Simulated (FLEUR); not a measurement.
A self-consistent single point of CaO (Fm-3m, 2 atoms in the cell) with FLEUR.

Level of theory: PBEsol, all-electron FLAPW (FLEUR), scalar-relativistic valence in FLEUR.

```xyz
2
Lattice="0.0000 2.4050 2.4050 2.4050 0.0000 2.4050 2.4050 2.4050 0.0000" Properties=species:S:1:pos:R:3 pbc="T T T"
Ca     0.0000     0.0000     0.0000
O      2.4050     2.4050     2.4050
```

Reference input (self-consistent single point, DFT, PBE, all-electron FLAPW (FLEUR), scalar-relativistic valence): Kmax = 4 1/bohr; GmaxXC = 16 1/bohr; xcFunctional = pbe; jspins = 1; l_soc = F; mode = hist; fermiSmearingEnergy = 0.00183747 Htr; mesh (inpgen div1-3) = 12 12 12; inpgen gamma flag = true; Gmax = 16 1/bohr; numbands = 0; maxIterBroyd = 99. This run's input differs from it in these lines:

```diff
@@ -14,2 +14,3 @@
 &comp jspins=1 /
+&exco xctyp='PBEs' /
 &kpt div1=12 div2=12 div3=12 gamma=t /
@@ -26,3 +27,3 @@
       <coreElectrons ctail="T" frcor="F" kcrel="0" coretail_lmax="0"/>
-      <xcFunctional name="pbe" relativisticCorrections="F"/>
+      <xcFunctional name="PBEs" relativisticCorrections="F"/>
       <magnetism jspins="1"/>
```

Output (repeated stretches shortened):

```
 Iteration:     1   Distance:      19.34923733 me/bohr^3
 Iteration:     2   Distance:      16.15149943 me/bohr^3
 Iteration:     3   Distance:       6.58067810 me/bohr^3
 Iteration:     4   Distance:       7.99025658 me/bohr^3
 Iteration:     5   Distance:       0.82037418 me/bohr^3
   [... 7 lines left out ...]
 Iteration:    13   Distance:       0.00049480 me/bohr^3
 Iteration:    14   Distance:       0.00001231 me/bohr^3
 Iteration:    15   Distance:       0.00001326 me/bohr^3
 Iteration:    16   Distance:       0.00000076 me/bohr^3
 Run finished successfully
 Stop message:
   Structural relaxation: Done

[file out, last iteration]
             iter=     17
[...]
          total density-effective poten   -1.1895585485E+03
          total charge density-energy d   -4.3675431635E+01
 Updated energy parameters for spin:           1
[...]
 fermi energy and band-weighting factors:

[...]
FERMIE:
          first approx. to ef    (T=0)  :   0.193036 htr   (energy of the highest occ. eigenvalue)
          number of occ. states  (T=0)  :        576
          first approx. to seigv (T=0)  :  -5.096084 htr
          sum of weights of occ. states :   8.000000
          sum of semicore charge        :   0.000000 e
FERHIS:  Fermi-Energy by histogram:
          bandgap                     :   0.131456 htr
   [... lines left out ...]
          charge neutrality (T=0)     :   0.000000    (zero if the highest occ. eigenvalue is "entirely" occupied)
 Direct bandgap for spin            1 :   0.14667733095436999       Htr
 ---->    free energy=                      -754.7027873092 htr
   [... lines left out ...]
      extrapolation for T->0
 ---->    total electron energy=            -754.7027873092 htr
 ***** TOTAL FORCES ON ATOMS *****
 TOTAL FORCE FOR ATOM TYPE=  1  X=  0.000   Y=  0.000   Z=  0.000
                       FX_TOT= 0.000000 FY_TOT= 0.000000 FZ_TOT= 0.000000
 TOTAL FORCE FOR ATOM TYPE=  2  X=  4.545   Y=  4.545   Z=  4.545
                       FX_TOT= 0.000000 FY_TOT= 0.000000 FZ_TOT= 0.000000
 Structural relaxation: Done
```

The run converged in 16 iterations. FLEUR gives forces in its relaxation mode, with a further iteration, so its stop message speaks of a relaxation. Against the reference run the gap on the mesh goes from 3.680 to 3.577 eV.

The starting cell has typed, rounded lattice constants, without a prior relaxation at this level. Values depend on the basis (sphere radii, cutoffs, local orbitals), which need not be converged.

Cost on one core of a shared machine: roughly 90 s.
